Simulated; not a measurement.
Take Mo in the bcc (W type) structure (space group Im-3m, No. 229; relaxed with 0.1 eV smearing) as the base.

```
Mo
1.0
   -1.58057     1.58057     1.58057
    1.58057    -1.58057     1.58057
    1.58057     1.58057    -1.58057
Mo
1
Direct
  0.00000   0.00000   0.00000
```

Cartesian axes are those of the cell as printed.

Method: PBE (plane waves to 420 eV, PAW, no SOC).

Strains are applied to the cell and any free atomic positions relax.

One change was made to it. Results:

The pressure (mean of the normal stresses, compression positive) goes from zero to 0.2 GPa; the energy grows by 5.7 meV/atom.

Q: What was done to the base?
(A) tensor shear ε_xy = +1.71 %
(B) tensor shear ε_xy = +1.43 %
(C) tensor shear ε_xy = +0.86 %

A: A, tensor shear ε_xy = +1.71 %. For comparison, the energy relative to the base in the other runs: tensor shear ε_xy = +1.43 % gives +4.0 meV/atom; tensor shear ε_xy = +0.86 % gives +1.4 meV/atom.

Stability against distortions was not tested. All final runs are without spin polarisation.

The program is an electronic-structure code.
